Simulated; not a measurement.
## Thermal expansion of Na₂Te (anti-fluorite, Fm-3m)

Method: quasi-harmonic lattice dynamics, PBE density-functional theory (plane waves, PAW); phonon mesh 3×3×3, k mesh 6×6×6. The cell is a database entry relaxed within its symmetry; it need not be the phase found at ambient conditions. Dynamical quadrupoles are not included in the interpolation of the phonons between the solved wave vectors. Spin-orbit coupling is not included.

```tsv
T (K)	α_L (10⁻⁶/K)	C_P (J/mol/K)	bulk modulus B_T (GPa)	γ
100	24.0	60.1	18.2	1.33
200	31.0	72.3	17.4	1.39
300	34.2	76.1	16.5	1.42
400	37.0	78.5	15.5	1.45
500	40.2	80.8	14.5	1.48
600	44.1	83.3	13.4	1.51
```

```yaml
conventional lattice constants at 300 K: a = 7.405 Å
entropy at 300 K: 130.6 J/(mol K)
adiabatic bulk modulus at 300 K: 17.2 GPa
bulk_modulus_without_vibrations: 19.1 GPa
zero_point_volume_expansion: 0.83 %
```

Zero-point expansion is included. Terms beyond the volume dependence of harmonic modes are not.

No phase change or melting is allowed for: the numbers belong to this structure as given.

The program is a code for electronic structure.
